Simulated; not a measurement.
Zinc-blende LaN (model structure) was calculated with HSE06 (PAW).

Run with plane-wave cutoff 500 eV, 8×8×8 k mesh, Fermi–Dirac smearing 0.05 eV, scalar-relativistic PAW data made under PBE.

Cell (relaxed at this level):

```
LaN
1.0
    0.00000     2.79586     2.79586
    2.79586     0.00000     2.79586
    2.79586     2.79586     0.00000
La N
1 1
Direct
  0.00000   0.00000   0.00000
  0.25000   0.25000   0.25000
```

Predict the band gap.


- band gap = 2.18 eV (on the SCF k mesh)

Note: the cell keeps the symmetry of its start, so it can be a saddle point.

Spin–orbit coupling is not included.

Computed values are for the static lattice.

A model structure was made by putting elements into a prototype or built by hand; it is no filed structure, need not be a known phase, and can be a saddle point held by its symmetry.

The program is a code for electronic structure.
